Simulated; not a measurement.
## V2O5 (space group Pmmn, No. 59; layered, stacked along the Cartesian z axis)

```cif
data_O10V4
_chemical_formula_sum 'V4 O10'
_space_group_name_H-M_alt 'Pmmn :1'
_space_group_IT_number 59
_space_group_name_Hall 'P 2 2ab -1ab'
_cell_length_a 3.53722
_cell_length_b 11.51452
_cell_length_c 4.36514
_cell_angle_alpha 90.000
_cell_angle_beta 90.000
_cell_angle_gamma 90.000
loop_
_space_group_symop_operation_xyz
  'x, y, z'
  '-x, -y, z'
  'x+1/2, -y+1/2, -z'
  '-x+1/2, y+1/2, -z'
  '-x+1/2, -y+1/2, -z'
  'x+1/2, y+1/2, -z'
  '-x, y, z'
  'x, -y, z'
loop_
_atom_site_label
_atom_site_type_symbol
_atom_site_symmetry_multiplicity
_atom_site_Wyckoff_symbol
_atom_site_fract_x
_atom_site_fract_y
_atom_site_fract_z
_atom_site_occupancy
V1 V 4 e 0.50000 0.35143 0.11241 1
O1 O 2 a 0.00000 0.00000 0.99347 1
O2 O 4 e 0.00000 0.14629 0.52609 1
O3 O 4 e 0.00000 0.31844 0.00620 1
```

The values are results of an electronic-structure code, PBEsol, PAW, cutoff 420 eV, scalar-relativistic without spin-orbit coupling, not measurements. Γ-centred 8×3×6 mesh, Fermi–Dirac width 0.05 eV.

| Property | Result |
|---|---|
| Volume per atom | 12.70 Å³ |
| Density | 3.40 g/cm³ |
| Band gap | 1.82 eV, indirect, from a point on the line Z–U (0.86 of the way to U) → Γ |
| Lowest conduction-band minima above the VBM | Γ 1.82 eV |
| Total energy | -1225.464 eV/atom (σ→0; compares only within this code and set-up) |

Whether these cells are dynamically stable was not tested. The starting moments on V were not kept, as expected for V⁵⁺ with its empty d shell. All final runs are without spin polarisation. No dispersion term is included in the PBEsol runs.
